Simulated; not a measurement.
An input for Ru-slab alone, frozen as in the stack:

Input:
```yaml
crystal:
  lattice:
    - [7.335654653, 0.0, 0.0]
    - [-3.667827327, 6.352863283, 0.0]
    - [0.0, 0.0, 32.778]
  atoms:
    - { symbol: Ru, position: [0.424412945, 0.277485718, 0.528150829] }
    - { symbol: Ru, position: [0.572949409, 0.708035937, 0.527924948] }
    - { symbol: Ru, position: [0.722514282, 0.146927227, 0.528150829] }
    - { symbol: Ru, position: [0.853072773, 0.575587055, 0.528150829] }
    - { symbol: Ru, position: [0.0, 0.0, 0.527992626] }
    - { symbol: Ru, position: [0.135086528, 0.427050591, 0.527924948] }
    - { symbol: Ru, position: [0.291964063, 0.864913472, 0.527924948] }
    - { symbol: Ru, position: [0.477871633, 0.096069367, 0.591969277] }
    - { symbol: Ru, position: [0.618197734, 0.522128367, 0.591969277] }
    - { symbol: Ru, position: [0.760664594, 0.950928629, 0.591478487] }
    - { symbol: Ru, position: [0.903930633, 0.381802266, 0.591969277] }
    - { symbol: Ru, position: [0.049071371, 0.809735966, 0.591478487] }
    - { symbol: Ru, position: [0.190264034, 0.239335406, 0.591478487] }
    - { symbol: Ru, position: [0.333333333, 0.666666667, 0.590509741] }
    - { symbol: Ru, position: [0.4285714, 0.2857143, 0.655726677] }
    - { symbol: Ru, position: [0.5714286, 0.7142857, 0.655557814] }
    - { symbol: Ru, position: [0.7142857, 0.1428571, 0.655726677] }
    - { symbol: Ru, position: [0.8571429, 0.5714286, 0.655726677] }
    - { symbol: Ru, position: [0.0, 0.0, 0.65544592] }
    - { symbol: Ru, position: [0.1428571, 0.4285714, 0.655557814] }
    - { symbol: Ru, position: [0.2857143, 0.8571429, 0.655557814] }
    - { symbol: Ru, position: [0.4761905, 0.0952381, 0.717613911] }
    - { symbol: Ru, position: [0.6190476, 0.5238095, 0.717613911] }
    - { symbol: Ru, position: [0.7619048, 0.952381, 0.717599225] }
    - { symbol: Ru, position: [0.9047619, 0.3809524, 0.717613911] }
    - { symbol: Ru, position: [0.047619, 0.8095238, 0.717599225] }
    - { symbol: Ru, position: [0.1904762, 0.2380952, 0.717599225] }
    - { symbol: Ru, position: [0.333333333, 0.666666667, 0.717342606] }
  symmetry: { detect: true }
basis:
  ecutwfc: 420
  ecutrho_ratio: 4
  xc_grid: 2
kpoints:
  mp_grid: { grid: [5, 5, 1] }
hamiltonian:
  xc: pbe
  dispersion: d3bj
  pseudopotentials: { kind: paw }
scf:
  n_extra_bands: 55
  occupations: { method: fermi_dirac, width: 0.05 }
output:
  forces: true
  eigenvalues: true
efield:
  axis: 3
  dipole_correction: true
```

Computed with PBE+D3(BJ) (plane waves to 420 eV, PAW). Spin–orbit coupling is left out; the runs are not spin-polarised. Its k-point mesh 5×5×1, Fermi–Dirac width 0.05 eV. A dipole correction is on.

What does the end of the output print (band table and long remarks left out, numbers rounded to eight decimals)?


```
SCF converged after 9 iterations
Free energy (F): -164599.570771 eV
Harris-Foulkes:  -164599.570771 eV  (|F-HF|=1.06e-7)
Internal energy: -164599.259657 eV  (E = F + TS)
E sigma→0 (E₀):  -164599.415214 eV
Entropy (-TS):   -0.311114 eV (-11.111 meV/atom)
Fermi energy:    2.175203 eV
Dipole field:    D = 0.001240 V/Å  (p = 0.010464 e·Å, saw-weighted, corrected)
Work function:   Φ+ = 4.9421 eV   Φ− = 4.9827 eV
Levels:          The Fermi level and band energies are counted from a zero that moves with the ramp; work functions are not
--- Per-component energies (eV) ---
  E_band       = -10948.253284
  E_kinetic    = 14347.356209
  E_local      = -1239496.046394  (includes V_loc(G=0)·N_el)
  E_nonlocal   = 9619.696756
  E_hartree    = 608723.963832
  E_xc         = -5302.790686
  E_vxc        = -6653.264980  (∫ρ·V_xc dr)
  E_paw        = -96904.459881  (= ΣΔE_a)
  E_vpaw       = -6213.858892  (= ΣTr[D̂ρ^β])
  E_aug_tail   = -0.004936  (compensation charges beyond the density's cutoff)
  E_efield     = 0.000006  (sawtooth field / dipole correction)
  E_vefield    = -0.007665  (∫n·V_field dr)
  E_ewald      = 544425.370909
  E_disp       = -12.345472  (pairwise vdW)
  E_smearing   = -0.311114  (= −TS)
  E_closure    = 0.000000  (closes the sum)
  Σ components = -164599.570771   (vs F -164599.570771, Δ=0.00e0)
--- Forces (eV/Å), atoms counted from 1 ---
  atom   1  Ru    -0.00545197     0.33295815     0.47930281
  atom   2  Ru    -0.19455781     0.28111200     0.45895687
  atom   3  Ru    -0.28562423    -0.17120062     0.47930281
  atom   4  Ru     0.29107620    -0.16175753     0.47930281
  atom   5  Ru     0.00000000     0.00000000     0.51335714
  atom   6  Ru     0.34072904     0.02793600     0.45895687
  atom   7  Ru    -0.14617123    -0.30904801     0.45895687
  atom   8  Ru    -0.02763265    -0.08770388    -0.67042315
  atom   9  Ru    -0.06213747     0.06778252    -0.67042315
  atom  10  Ru     0.02954332     0.06396112    -0.51714560
  atom  11  Ru     0.08977011     0.01992137    -0.67042315
  atom  12  Ru    -0.07016361    -0.00639530    -0.51714560
  atom  13  Ru     0.04062030    -0.05756582    -0.51714560
  atom  14  Ru    0.00000000     0.00000000    -0.15107112
  atom  15  Ru    -0.04618546    -0.01340955     0.06138606
  atom  16  Ru    -0.07021293    -0.03490566     0.03349978
  atom  17  Ru     0.03470574    -0.03329301     0.06138606
  atom  18  Ru     0.01147972     0.04670256     0.06138606
  atom  19  Ru     0.00000000     0.00000000     0.03614786
  atom  20  Ru     0.00487728     0.07825901     0.03349978
  atom  21  Ru     0.06533566    -0.04335335     0.03349978
  atom  22  Ru    -0.00583155    -0.01835320     0.00416344
  atom  23  Ru    -0.01297856     0.01422687     0.00416344
  atom  24  Ru     0.01656909    -0.01471853    -0.00321581
  atom  25  Ru     0.01881011     0.00412633     0.00416344
  atom  26  Ru     0.00446208     0.02170851    -0.00321581
  atom  27  Ru    -0.02103116    -0.00698998    -0.00321581
  atom  28  Ru     0.00000000     0.00000000     0.06196216
  max |Σ_I F_I| component: 3.08e-5 eV/Å
```

Cost: very roughly 2.7 core-minutes.
